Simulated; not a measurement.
F on the 1x1 (0001) surface of hexagonal WC (cut with top plane W), one in a 2x1 cell, started at the site 'over C at depth 1.4 Å'

Level of theory: PBE (plane waves to 420 eV, PAW).

Slab: 15 atoms, 8.4 Å thick at the start under the adsorbate (thin: gaps and levels are the slab's own); k 6x12x1, smearing 0.1 eV, dipole-corrected; 6 atoms held, the rest relaxed; symmetry of the start imposed; no spin, no spin-orbit, no U, no dispersion correction. At the end it is bonded to 3 W. In PBE it is, or lies within 0.03 eV of, the lowest of the starts that converged.

```
Property                                                                                                               Result
--------------------------------------------------------------------------------------  -------------------------------------
adsorption energy against ½ F2(g)                                                                                    -3.66 eV
work function of the top face                                                                                         4.10 eV
change of the work function                                                                                          -0.80 eV
change of the step from the bottom to the top vacuum level, against the clean slab                                   -0.77 eV
energy released by relaxation                                                                                        0.054 eV
height of the binding atom over the mean of the host atoms within 0.3 Å of the top one                                1.435 Å
nearest host atoms of the binding atom                                                  W at 2.23 Å, W at 2.24 Å, C at 2.78 Å
largest move of a host atom                                                                                            0.04 Å
cost                                                                                            around 5 core-minutes (rough)
```

A negative adsorption energy means that the adsorbate is more stable on the surface than in its reference.
